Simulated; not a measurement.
**Electron-phonon data for ZrN (P6_3/mmc)**

```
ZrN
1.0
    3.16275     0.00000     0.00000
   -1.58138     2.73903     0.00000
    0.00000     0.00000     5.44122
Zr N
2 2
Direct
  0.33333   0.66667   0.25000
  0.66667   0.33333   0.75000
  0.00000   0.00000   0.00000
  0.00000   0.00000   0.50000
```

These are PBEsol, DFPT electron-phonon coupling, linearised Boltzmann equation (plane waves, PAW, scalar-relativistic) values and carry that method's errors. Geometry: relaxed with this functional, without spin-orbit coupling.

```yaml
resistivity at 300 K: 27 (x), 27 (y), 7.3 (z) μΩ·cm
resistivity at 77 K: 1.29 (x), 1.29 (y), 0.35 (z) μΩ·cm
electron mean free path at 300 K (weighted by the current that each state carries): 10.6 (x), 10.6 (y), 8.9 (z) nm
electron-phonon coupling λ: 0.35
transport coupling λ_tr: 0.36 (x), 0.36 (y), 0.41 (z)
logarithmic_mean_phonon_energy: 35 meV
density of states at the Fermi level: 0.51 states/(eV·spin·cell)
drude_plasma_energy: 3.6 (x), 3.6 (y), 7.4 (z) eV
```

A metal at this level (no band gap). Only scattering by harmonic phonons is included (no impurities, grain boundaries, electron-electron scattering or thermal expansion). Spin-orbit coupling is left out. Halving the electron mesh (32x32x16) moves the resistivity by up to 1 % at 300 K, the mean free path by up to 3 %, the coupling by up to 2 %. Smearing 0.20 eV; phonons on a 5x5x3 q mesh, which this run doesn't test and which matters most at low temperature.

ZrN (P6_3/mmc) is not the form stable at room temperature and pressure; it is a metastable, high-pressure, high- or low-temperature or hypothetical form.
